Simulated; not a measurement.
**Predicting a run: zincblende GaP (F-43m), hydrostatic pressure (both signs)**

Cell and atoms relaxed with PBEsol to each stress σ (compression positive); gaps by r2SCAN with spin-orbit coupling, rigid bands (plane waves, PAW). Unloaded cell: a = b = c = 3.846 Å, α = β = γ = 60.00°.

| σ (GPa) | ln(V/V₀) (%) | gap (eV) |
|---|---|---|
| 0 | 0 | 1.806 |
| -4.20 | 5.61 | 1.855 |
| -2.80 | 3.56 | 1.864 |
| -1.40 | 1.71 | 1.836 |
| 1.40 | -1.58 | 1.780 |
| 2.80 | -3.07 | 1.753 |
| 8.40 | -8.24 | 1.647 |

**Question.** Fit E_g = 1.806 eV + aσ + bσ² and ε = cσ + dσ² to the loaded rows by least squares.

**Answer.** a = -0.0162 eV/GPa, b = -3.49e-04 eV/GPa²; c = -1.21 %/GPa, d = 0.0272 %/GPa². The gap fit is only a rough smoothing: the gap rises on expansion up to -2.80 GPa but is lower again at -4.20 GPa. This points to another conduction-band minimum taking over (GaP's direct gap shrinks on expansion, while its indirect gap near X grows), a kink that no parabola follows and that skews a and b.

**Question.** One run was withheld, at σ = 5.60 GPa. Predict its gap and its ln(V/V₀), then set them beside the run.

**Answer.** E_g = 1.806 + (-0.0162)(5.60) + (-3.49e-04)(5.60)² = 1.704 eV and ε = (-1.21)(5.60) + (0.0272)(5.60)² = -5.92 %. The run gave 1.698 eV and -5.79 %, misses of 0.006 eV and 0.13 percentage points.

Gaps are resolved to about 0.01 eV; third decimals are kept for the arithmetic. Every relaxation keeps the zincblende phase (space group F-43m under this load), so a transition, a distortion that breaks the symmetry or fracture can't show.
